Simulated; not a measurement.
**Fault energy of cubic ZnS on sliding a {111} glide plane along <112>**

Cell of 6 layers at fixed height, atoms free along the normal alone. Materials are held in the type named, stable or not.

Calculation: PBE (plane waves to 420 eV, PAW). No spin–orbit coupling; PBE gaps are too small against experiment.

```tsv
slide (a/6<112>)	γ (mJ/m²)
0.2	353
0.4	673
0.5	714
0.6	675
0.8	362
1.25	___
```

Task: Some entries are withheld; supply them.

Result: 
- 1.25, γ (mJ/m²): 1191
